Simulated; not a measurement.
Base system: PbTiO$_{3}$ (space group P4mm, No. 99).

```
CELL_PARAMETERS angstrom
      3.84192     0.00000     0.00000
      0.00000     3.84192     0.00000
      0.00000     0.00000     4.48707
ATOMIC_POSITIONS crystal
  Ti 0.50000 0.50000 0.47506
  Pb 0.00000 0.00000 0.02361
  O  0.50000 0.50000 0.86311
  O  0.50000 0.00000 0.37211
  O  0.00000 0.50000 0.37211
```

Cartesian axes are those of the cell as printed.

The values are results of Kohn–Sham DFT with the r2SCAN functional, run with PAW and 500 eV plane waves, without spin-orbit coupling, not measurements.

Strains are applied to the cell and any free atomic positions relax; under biaxial strain the out-of-plane vector relaxes too.

One change was made to it. Results:

```csv
quantity,base,after
width of the top valence band,1.61 eV,1.51 eV
band gap,2.15 eV,2.11 eV
gap character,"indirect, X → Z","indirect, X → Z"
```

Q: What was done to the base?
(A) isotropic strain −5.06 %
(B) biaxial strain +1.67 %, plane normal [001], relaxed out of plane
(C) isotropic strain +2.31 %
(D) isotropic strain +5.83 %
(E) isotropic strain +5.26 %

A: B, biaxial strain +1.67 %, plane normal [001], relaxed out of plane. For comparison, the band gap in the other runs: isotropic strain +2.31 % gives 2.26 eV; isotropic strain +5.83 % gives 2.35 eV; isotropic strain +5.26 % gives 2.34 eV; isotropic strain −5.06 % gives 1.73 eV.

With Pb present, leaving out spin-orbit coupling can change the band edges. Stability against distortions was not tested. All final runs are without spin polarisation.
